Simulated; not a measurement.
The reference is BeSe in the zinc blende structure (space group F-43m, No. 216; a = 5.1620 Å). Axes: x, y, z lie along the cube axes.

Calculations: Kohn–Sham DFT with the r2SCAN functional, run with PAW and 500 eV plane waves, scalar-relativistic without spin-orbit coupling.

The change: tensile biaxial strain of 2.77 % in the plane normal to [111], as in epitaxy on a mismatched substrate; the out-of-plane cell vector and the atoms relax.

Task: Estimate the effect on the energy relative to the base.

Result: The energy increases by 15 meV/atom.

Task: How does this affect the ratio −ε⊥/ε∥?

Result: The ratio −ε⊥/ε∥ comes out as 0.36.

Stability against distortions was not tested.
